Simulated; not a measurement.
Consider the formation energy of AgAu (P4/mmm) from the elements. Reaction: Au (fcc) + Ag (fcc) → AgAu (P4/mmm). A negative value means that the right-hand side lies lower. The value is per atom of the solid.

AgAu (P4/mmm), 2 atoms in the cell, strained: lattice held at the given values; this is a structure built by hand that this text hasn't matched to a measured one, k-point mesh 15×15×12 on the run's own vectors.
```xyz
2
Lattice="3.0012 0.0000 0.0000 0.0000 3.0012 0.0000 0.0000 0.0000 3.9337" Properties=species:S:1:pos:R:3 pbc="T T T"
Ag     1.5006     1.5006     1.9668
Au     0.0000     0.0000     0.0000
```

Au (fcc, Fm-3m), 1 atom in the cell, k-point mesh 24×24×24 on the run's own vectors. Conventional cell: a = b = c = 4.158 Å, α = β = γ = 90.00°.

Ag (fcc, Fm-3m), 1 atom in the cell, k-point mesh 26×26×26 on the run's own vectors. Conventional cell: a = 4.149 Å, b = 4.149 Å, c = 4.149 Å, α = 90.00°, β = 90.00°, γ = 90.00°.

Computed with an electronic-structure code (plane waves, PAW), its PAW set soft_1, cutoff 500 eV. The structures are at rest with PBE, within the held lattices; other levels are single points on them. Neutral cells; Fermi-Dirac smearing of at most 0.10 eV in the solids, energies taken to zero width. The lattices are those relaxed with PBE or held as stated, so at other levels the solids can be strained. A dispersion term (D3(BJ), or D4 for r2SCAN) was computed beside these levels and is taken off wherever the name lacks it. Static lattices, no vibrational contributions. Spin-orbit coupling is left out.

Question: What value does r2SCAN give?

Answer: -0.07 eV/atom, for Au (fcc) + Ag (fcc) → AgAu (P4/mmm).

The program is a first-principles code.
